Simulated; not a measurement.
```
CELL_PARAMETERS angstrom
      7.73414     0.00190     0.15833
      0.00109     5.46871    -0.11876
      0.84234     1.72424    25.19679
ATOMIC_POSITIONS crystal
  Si 0.63802 0.38271 0.11668
  Si 0.13435 0.38528 0.11060
  Si 0.88600 0.13787 0.12182
  Si 0.38850 0.13073 0.10944
  Si 0.88959 0.96936 0.03990
  Si 0.39505 0.84349 0.04023
  Si 0.10774 0.66850 0.03476
  Si 0.68819 0.63071 0.03961
  Si 0.11005 0.35193 0.26752
  Si 0.60697 0.35282 0.26733
  Si 0.35807 0.10145 0.26795
  Si 0.85874 0.10297 0.26855
  Si 0.37060 0.87836 0.18971
  Si 0.87320 0.85709 0.19397
  Si 0.61669 0.62182 0.19157
  Si 0.12741 0.61712 0.18930
  Si 0.58530 0.30940 0.41787
  Si 0.07730 0.32829 0.42424
  Si 0.83691 0.06407 0.42179
  Si 0.32596 0.07740 0.42135
  Si 0.84606 0.83621 0.34485
  Si 0.34354 0.83581 0.34509
  Si 0.09411 0.58601 0.34508
  Si 0.59576 0.58642 0.34347
  Si 0.06786 0.22599 0.57983
  Si 0.51071 0.34378 0.56449
  Si 0.33065 0.00355 0.57461
  Si 0.77889 0.08000 0.57021
  Si 0.31726 0.79672 0.49571
  Si 0.81748 0.80807 0.50041
  Si 0.57074 0.57076 0.48801
  Si 0.06796 0.54503 0.50602
  N  0.39259 0.91530 0.64254
  N  0.74971 0.56896 0.65227
  N  0.07512 0.24304 0.65114
  N  0.07625 0.69003 0.71244
  N  0.40122 0.36065 0.71386
  N  0.73567 0.02786 0.71542
  N  0.06482 0.22158 0.77435
  N  0.39732 0.88695 0.77296
  N  0.72626 0.56457 0.77084
  N  0.72431 0.99252 0.83500
  N  0.05176 0.66168 0.83605
  N  0.39013 0.32184 0.83566
  N  0.71890 0.51898 0.89459
  N  0.04087 0.16881 0.89674
  N  0.37709 0.84593 0.89496
  N  0.37968 0.32336 0.95943
  N  0.70541 0.97526 0.94859
  N  0.06344 0.62468 0.96479
  Nb 0.22374 0.03811 0.71002
  Nb 0.54535 0.72084 0.70585
  Nb 0.89957 0.37742 0.71206
  Nb 0.26305 0.57459 0.65680
  Nb 0.60127 0.25925 0.65789
  Nb 0.89245 0.87328 0.65750
  Nb 0.86288 0.34426 0.83237
  Nb 0.20150 0.01451 0.83367
  Nb 0.54250 0.67643 0.83217
  Nb 0.91706 0.86525 0.77324
  Nb 0.25040 0.53342 0.77738
  Nb 0.58337 0.21081 0.77646
  Nb 0.53164 0.63962 0.95117
  Nb 0.86308 0.29417 0.95428
  Nb 0.23290 0.01451 0.95564
  Nb 0.56147 0.17529 0.89918
  Nb 0.91034 0.81188 0.90507
  Nb 0.21655 0.48782 0.89799
```

The first 32 atoms are the substrate (Si), the rest the film (NbN-rs).

Calculation: PBE (plane waves to 420 eV, PAW). No spin–orbit coupling; the runs are not spin-polarised; PBE gaps are too small against experiment. Its k-point mesh 4×5×1, Fermi–Dirac width 0.05 eV.

### Question
Describe the bonding at the interfaces and give the barriers.

### Answer
A periodic stack without vacuum, rock-salt NbN (1 1 0) on silicon (1 1 0) (film strained to the substrate, started from cuts of the bulks and a machine-learned relaxation; slabs Si32 and N18Nb18, which can lie off the formulas): substrate slab Si32, film N18Nb18, surface cells [[0, 2], [-1, 0]] and [[-1, 2], [-1, -1]], film strained by +1.0 and +1.0 %, outermost planes Si/Si and NNb/NNb as cut, which need not be the usual terminations and can put a slab off its formula.
- interface area = 42.3 Å²
- period = 25.21 Å
- heights between the nearest atoms of the two slabs at the two interfaces = 1.58 and 1.76 Å
- Nb–Si contacts across the interfaces within 1.22 times the sum of covalent radii = 14, mean 2.89 Å
- N–Si contacts across the interfaces within 1.22 times the sum of covalent radii = 3, mean 1.84 Å
- hole barrier (PBE, at the middle of a substrate layer that carries a field) = 0.19 eV
- electron barrier (PBE, at the middle of a substrate layer that carries a field) = 0.42 eV
- slope of the mean potential energy in the substrate = -1.2 MV/cm × e
